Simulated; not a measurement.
Band structure of the (001) slab of HgTe (cut from a parent of space group no. 216; 8 atoms in the cell).

```yaml
crystal:
  lattice:
    - [4.73975, 0.00000, 0.00000]
    - [-4.73975, 4.73975, 0.00000]
    - [0.00000, 0.00000, 23.51500]
  atoms:
    - { symbol: Hg, position: [0.00000, 0.00000, 0.46502] }
    - { symbol: Hg, position: [0.00000, 0.50000, 0.32511] }
    - { symbol: Hg, position: [0.00000, 0.00000, 0.74484] }
    - { symbol: Hg, position: [0.00000, 0.50000, 0.60493] }
    - { symbol: Te, position: [0.50000, 0.50000, 0.39507] }
    - { symbol: Te, position: [0.50000, 0.00000, 0.25516] }
    - { symbol: Te, position: [0.50000, 0.50000, 0.67489] }
    - { symbol: Te, position: [0.50000, 0.00000, 0.53498] }
```

Method: PBE (plane waves, PAW).

Settings: basis.ecutwfc = 420 eV; kpoints.mp_grid.grid = 5 5 1; hamiltonian.xc = pbe; hamiltonian.pseudopotentials = {kind: paw} (the program's default PAW files); scf.occupations.method = gaussian; scf.occupations.width = 0.1 eV; kpoints.band_path.path = [[0.5, 0.0, 0.0], [0.0, 0.0, 0.0], [0.0, 0.5, 0.0], [0.5, 0.0, 0.0]]; kpoints.band_path.npoints = 10; efield.axis = 3; efield.dipole_correction = true.

The starting cell comes from a database of computed structures (which also holds hypothetical and non-ambient phases and stackings), without a prior relaxation at this level. The slab is cut from that crystal, and its faces are unrelaxed. Its lattice was rescaled in the plane by a random factor within 2.5 % of one. Spin-orbit coupling is off. Spin polarisation is off, though cut faces can carry moments; the slab shows no gap.

Levels in eV from the Fermi level, bands 69 to 76:
```csv
point,69,70,71,72,73,74,75,76
M,-1.87,-1.57,-0.76,-0.62,0.06,1.84,2.07,2.45
Γ,-0.69,-0.60,0.05,0.21,0.36,1.03,1.59,1.99
X,-0.98,-0.79,-0.65,-0.14,0.36,0.91,1.43,1.85
```

Bands cross the Fermi level along this path, so the cell is metallic at this level.

Keys are those of the program.
